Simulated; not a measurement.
**Energy of TiGe2 (space group No. 225) less that of TiGe2 (space group No. 70), by level of theory**

The No. 225 cell is a hypothetical fluorite structure, and No. 70 is the C54 structure. No measured value is used here.

```csv
level (code),value (meV/atom)
PBE,___
PBEsol,562
PBE-D3(BJ),582
```

### Question
Complete the blanks.

### Answer

- PBE, value (meV/atom): 492

Each level is taken at its own relaxed cell. The program's density-functional and Hartree–Fock values are scalar-relativistic unless marked +SOC, with PAW data made under PBE.
